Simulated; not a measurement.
Start of a relaxation of AlN/B0.125Al0.875N wurtzite (0001) superlattice on AlN (the alloy is one fixed pattern in a 16-atom cell, repeated, and so ordered):

```
CELL_PARAMETERS angstrom
      6.26040     0.00000     0.00000
     -3.13020     5.42167     0.00000
      0.00000     0.00000    29.57389
ATOMIC_POSITIONS crystal
  Al 0.16667 0.33333 0.00000
  Al 0.16667 0.83333 0.00000
  Al 0.66667 0.33333 0.00000
  Al 0.66667 0.83333 0.00000
  N  0.16667 0.33333 0.06380
  N  0.16667 0.83333 0.06380
  N  0.66667 0.33333 0.06380
  N  0.66667 0.83333 0.06380
  Al 0.33333 0.16667 0.08485
  Al 0.33333 0.66667 0.08485
  Al 0.83333 0.16667 0.08485
  Al 0.83333 0.66667 0.08485
  N  0.33333 0.16667 0.14865
  N  0.33333 0.66667 0.14865
  N  0.83333 0.16667 0.14865
  N  0.83333 0.66667 0.14865
  Al 0.16667 0.33333 0.16969
  Al 0.16667 0.83333 0.16969
  Al 0.66667 0.33333 0.16969
  Al 0.66667 0.83333 0.16969
  N  0.16667 0.33333 0.23350
  N  0.16667 0.83333 0.23350
  N  0.66667 0.33333 0.23350
  N  0.66667 0.83333 0.23350
  Al 0.33333 0.16667 0.25454
  Al 0.33333 0.66667 0.25454
  Al 0.83333 0.16667 0.25454
  Al 0.83333 0.66667 0.25454
  N  0.33333 0.16667 0.31834
  N  0.33333 0.66667 0.31834
  N  0.83333 0.16667 0.31834
  N  0.83333 0.66667 0.31834
  Al 0.16667 0.33333 0.33938
  Al 0.16667 0.83333 0.33938
  Al 0.66667 0.33333 0.33938
  Al 0.66667 0.83333 0.33938
  N  0.16667 0.33333 0.40319
  N  0.16667 0.83333 0.40319
  N  0.66667 0.33333 0.40319
  N  0.66667 0.83333 0.40319
  Al 0.33333 0.16667 0.42423
  Al 0.33333 0.66667 0.42423
  Al 0.83333 0.16667 0.42423
  Al 0.83333 0.66667 0.42423
  N  0.33333 0.16667 0.48803
  N  0.33333 0.66667 0.48803
  N  0.83333 0.16667 0.48803
  N  0.83333 0.66667 0.48803
  Al 0.16667 0.33333 0.50908
  Al 0.16667 0.83333 0.50908
  Al 0.66667 0.33333 0.50908
  Al 0.66667 0.83333 0.50908
  N  0.16667 0.33333 0.57061
  N  0.16667 0.83333 0.57061
  N  0.66667 0.33333 0.57061
  N  0.66667 0.83333 0.57061
  B  0.33333 0.16667 0.59090
  Al 0.33333 0.66667 0.59090
  Al 0.83333 0.16667 0.59090
  Al 0.83333 0.66667 0.59090
  N  0.33333 0.16667 0.65243
  N  0.33333 0.66667 0.65243
  N  0.83333 0.16667 0.65243
  N  0.83333 0.66667 0.65243
  Al 0.16667 0.33333 0.67272
  Al 0.16667 0.83333 0.67272
  Al 0.66667 0.33333 0.67272
  Al 0.66667 0.83333 0.67272
  N  0.16667 0.33333 0.73425
  N  0.16667 0.83333 0.73425
  N  0.66667 0.33333 0.73425
  N  0.66667 0.83333 0.73425
  B  0.33333 0.16667 0.75454
  Al 0.33333 0.66667 0.75454
  Al 0.83333 0.16667 0.75454
  Al 0.83333 0.66667 0.75454
  N  0.33333 0.16667 0.81607
  N  0.33333 0.66667 0.81607
  N  0.83333 0.16667 0.81607
  N  0.83333 0.66667 0.81607
  Al 0.16667 0.33333 0.83636
  Al 0.16667 0.83333 0.83636
  Al 0.66667 0.33333 0.83636
  Al 0.66667 0.83333 0.83636
  N  0.16667 0.33333 0.89789
  N  0.16667 0.83333 0.89789
  N  0.66667 0.33333 0.89789
  N  0.66667 0.83333 0.89789
  B  0.33333 0.16667 0.91818
  Al 0.33333 0.66667 0.91818
  Al 0.83333 0.16667 0.91818
  Al 0.83333 0.66667 0.91818
  N  0.33333 0.16667 0.97971
  N  0.33333 0.66667 0.97971
  N  0.83333 0.16667 0.97971
  N  0.83333 0.66667 0.97971
```

Level of theory: PBE (plane waves to 420 eV, PAW). No spin–orbit coupling. Its k-point mesh 5×5×1, Fermi–Dirac width 0.01 eV.

Held fixed: cell quantities a, b, angles; free forces relaxed under 0.025 eV/Å.

Question: What does it relax into, and how much energy is released?

Answer: The energy falls by 4.645 eV, and the end has space group P3m1, which the start had and the run cannot lower.

```
CELL_PARAMETERS angstrom
      6.26040     0.00000     0.00000
     -3.13020     5.42167     0.00000
      0.00000     0.00000    29.60322
ATOMIC_POSITIONS crystal
  Al 0.16816 0.33184 0.99906
  Al 0.16816 0.83633 0.99906
  Al 0.66367 0.33184 0.99906
  Al 0.66667 0.83333 0.00090
  N  0.16812 0.33188 0.06402
  N  0.16812 0.83623 0.06402
  N  0.66377 0.33188 0.06402
  N  0.66667 0.83333 0.06515
  Al 0.33333 0.16667 0.08501
  Al 0.33273 0.66637 0.08397
  Al 0.83363 0.16727 0.08397
  Al 0.83363 0.66637 0.08397
  N  0.33333 0.16667 0.14945
  N  0.33256 0.66628 0.14885
  N  0.83372 0.16744 0.14885
  N  0.83372 0.66628 0.14885
  Al 0.16641 0.33359 0.16906
  Al 0.16641 0.83283 0.16906
  Al 0.66717 0.33359 0.16906
  Al 0.66667 0.83333 0.16857
  N  0.16660 0.33340 0.23379
  N  0.16660 0.83319 0.23379
  N  0.66681 0.33340 0.23379
  N  0.66667 0.83333 0.23344
  Al 0.33333 0.16667 0.25367
  Al 0.33377 0.66689 0.25363
  Al 0.83311 0.16623 0.25363
  Al 0.83311 0.66689 0.25363
  N  0.33333 0.16667 0.31848
  N  0.33391 0.66695 0.31838
  N  0.83305 0.16609 0.31838
  N  0.83305 0.66695 0.31838
  Al 0.16640 0.33360 0.33823
  Al 0.16640 0.83281 0.33823
  Al 0.66719 0.33360 0.33823
  Al 0.66667 0.83333 0.33866
  N  0.16618 0.33382 0.40291
  N  0.16618 0.83236 0.40291
  N  0.66764 0.33382 0.40291
  N  0.66667 0.83333 0.40373
  Al 0.33333 0.16667 0.42211
  Al 0.33199 0.66599 0.42336
  Al 0.83401 0.16801 0.42336
  Al 0.83401 0.66599 0.42336
  N  0.33333 0.16667 0.48597
  N  0.33112 0.66556 0.48846
  N  0.83444 0.16888 0.48846
  N  0.83444 0.66556 0.48846
  Al 0.17029 0.32971 0.50802
  Al 0.17029 0.84058 0.50802
  Al 0.65942 0.32971 0.50802
  Al 0.66667 0.83333 0.50707
  N  0.18206 0.31794 0.57305
  N  0.18206 0.86412 0.57305
  N  0.63588 0.31794 0.57305
  N  0.66667 0.83333 0.57120
  B  0.33333 0.16667 0.59205
  Al 0.33611 0.66805 0.59041
  Al 0.83195 0.16389 0.59041
  Al 0.83195 0.66805 0.59041
  N  0.33333 0.16667 0.64552
  N  0.33200 0.66600 0.65459
  N  0.83400 0.16800 0.65459
  N  0.83400 0.66600 0.65459
  Al 0.17155 0.32845 0.67156
  Al 0.17155 0.84309 0.67156
  Al 0.65691 0.32845 0.67156
  Al 0.66667 0.83333 0.67279
  N  0.18367 0.31633 0.73656
  N  0.18367 0.86733 0.73656
  N  0.63267 0.31633 0.73656
  N  0.66667 0.83333 0.73633
  B  0.33333 0.16667 0.75602
  Al 0.33499 0.66749 0.75413
  Al 0.83251 0.16501 0.75413
  Al 0.83251 0.66749 0.75413
  N  0.33333 0.16667 0.80957
  N  0.33052 0.66526 0.81832
  N  0.83474 0.16948 0.81832
  N  0.83474 0.66526 0.81832
  Al 0.17168 0.32832 0.83563
  Al 0.17168 0.84335 0.83563
  Al 0.65665 0.32832 0.83563
  Al 0.66667 0.83333 0.83587
  N  0.18401 0.31599 0.90068
  N  0.18401 0.86802 0.90068
  N  0.63198 0.31599 0.90068
  N  0.66667 0.83333 0.89920
  B  0.33333 0.16667 0.92033
  Al 0.33700 0.66850 0.91769
  Al 0.83150 0.16300 0.91769
  Al 0.83150 0.66850 0.91769
  N  0.33333 0.16667 0.97476
  N  0.33363 0.66681 0.98157
  N  0.83319 0.16637 0.98157
  N  0.83319 0.66681 0.98157
```
